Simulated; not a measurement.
Consider a periodic stack without vacuum, tetragonal BaTiO3 (0 0 1) on cubic ScF3 (0 0 1) (film strained to the substrate, started from cuts of the bulks and a machine-learned relaxation; slabs Sc4F11 and Ba3Ti3O9, which can lie off the formulas): substrate slab Sc4F11, film Ba3Ti3O9, surface cells [[0, 1], [-1, 0]] and [[0, 1], [-1, 0]], film strained by +1.9 and +1.9 %, outermost planes FSc/FSc and OTi/BaO as cut, which need not be the usual terminations and can put a slab off its formula. Its start:

```
CELL_PARAMETERS angstrom
      4.06248     0.00000    -0.14026
      0.00000     4.06248     0.01587
     -0.94833    -0.23547    26.95602
ATOMIC_POSITIONS crystal
  Sc 0.82341 0.90487 0.03445
  F  0.80867 0.40494 0.03198
  F  0.32178 0.89459 0.03181
  Sc 0.94458 0.95534 0.18733
  F  0.94885 0.45484 0.18360
  F  0.44238 0.96112 0.18376
  F  0.88221 0.93061 0.10857
  Sc 0.02348 0.95757 0.33876
  F  0.02552 0.45752 0.33950
  F  0.52387 0.96062 0.33961
  F  0.98430 0.95735 0.26236
  Sc 0.07705 0.93755 0.49098
  F  0.07326 0.43571 0.48757
  F  0.58228 0.92973 0.50237
  F  0.05601 0.94493 0.41598
  Ba 0.15279 0.37888 0.65308
  Ti 0.61602 0.85816 0.58306
  O  0.64713 0.90121 0.65268
  O  0.61923 0.42162 0.58274
  O  0.11356 0.90976 0.56925
  Ba 0.22781 0.39286 0.80366
  Ti 0.70371 0.87382 0.73080
  O  0.71586 0.89725 0.80468
  O  0.67910 0.41042 0.72887
  O  0.16943 0.89954 0.72873
  Ba 0.28882 0.40263 0.94987
  Ti 0.76779 0.90788 0.87869
  O  0.78780 0.90094 0.95717
  O  0.75051 0.39010 0.88019
  O  0.24278 0.89451 0.88014
```

The start was prepared with a machine-learned potential, and the result is one local minimum, with the in-plane cell held and forces under 0.04 eV/Å; the film can end far from its bulk form.

Calculation: PBE (plane waves to 420 eV, PAW). Spin–orbit coupling is left out; the runs are not spin-polarised; PBE gaps are too small against experiment. Its k-point mesh 6×6×1, Fermi–Dirac width 0.05 eV.

**Question.** Predict the relaxed interface.

**Answer.** 
| Property | Result |
|---|---|
| interface area | 16.5 Å² |
| period | 26.78 Å |
| heights between the nearest atoms of the two slabs at the two interfaces | 1.85 and 1.97 Å |
| Ba–Sc contacts across the interfaces within 1.22 times the sum of covalent radii | 4, mean 3.67 Å |
| Ba–F contacts across the interfaces within 1.22 times the sum of covalent radii | 4, mean 3.08 Å |
| O–Sc contacts across the interfaces within 1.22 times the sum of covalent radii | 2, mean 2.01 Å |
| Sc–Ti contacts across the interfaces within 1.22 times the sum of covalent radii | 2, mean 3.20 Å |
| two interfaces | unlike, so that offsets are their mean |
